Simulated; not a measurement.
**A constructed model of the (0001) surface of wurtzite ZnO, Zn-terminated, 2x2 In adatom at H3 (bottom of the slab: 2 H on 4 bottom sites)**

Level of theory: PBE (plane waves to 420 eV, PAW).

Set-up: 43 atoms, 14.2 Å thick at the start with caps and adatoms; mesh 4x4x1; 0.025 eV smearing; dipole correction on; 8 atoms held, the rest relaxed; start symmetry kept, larger cells not searched; spin-polarised, no spin-orbit, no U. The slab shows no gap over 0.04 eV on its mesh. The starting moment vanished. In PBE it is, or lies within 0.01 eV a 1x1 cell of, the lowest of the 2 structures of its composition computed so far; subsurface sites and larger cells were not tried.

- work function of the top face = 3.51 eV
- energy released by relaxation = 0.80 eV
- cost = very roughly 60 core-minutes
